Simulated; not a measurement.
Base system: HfO$_{2}$ (space group P4_2/nmc, No. 137).

```yaml
crystal:
  lattice:
    - [3.60443, 0.00000, 0.00000]
    - [0.00000, 3.60443, 0.00000]
    - [0.00000, 0.00000, 5.26427]
  atoms:
    - { symbol: Hf, position: [0.00000, 0.00000, 0.00000] }
    - { symbol: Hf, position: [0.50000, 0.50000, 0.50000] }
    - { symbol: O, position: [0.00000, 0.50000, 0.19324] }
    - { symbol: O, position: [0.00000, 0.50000, 0.69324] }
    - { symbol: O, position: [0.50000, 0.00000, 0.30676] }
    - { symbol: O, position: [0.50000, 0.00000, 0.80676] }
```

The values are results of plane-wave PAW DFT at the PBE level (unnamed code 420 eV), without spin-orbit coupling, not measurements.

One change was made to it. Results:

| quantity | base | after |
|---|---|---|
| electron mass across c | 0.88 mₑ (at Γ) | 0.87 mₑ (at Γ) |
| lattice parameter a | 3.604 Å | 3.597 Å |
| gap character | indirect, Z → Γ | indirect, Z → Γ |
| band gap | 4.67 eV | 4.67 eV |

Task: Which of these changes matches the shifts?
A. pressure 5 GPa
B. pressure 7.5 GPa
C. pressure −2 GPa
D. pressure 1.5 GPa
E. pressure −1 GPa

Result: D, pressure 1.5 GPa. For comparison, the electron mass across c in the other runs: pressure −2 GPa gives 0.90 mₑ (at Γ); pressure 7.5 GPa gives 0.82 mₑ (at Γ); pressure 5 GPa gives 0.84 mₑ (at Γ); pressure −1 GPa gives 0.90 mₑ (at Γ).

With Hf present, leaving out spin-orbit coupling can change the band edges. Load acts through the strain it causes; cell and atoms are relaxed under it. Effective masses come from finite differences of ±0.01 Å⁻¹. Whether these cells are dynamically stable was not tested. Competing high-pressure phases were not computed. This is not the structure that HfO2 has at room temperature and ambient pressure.
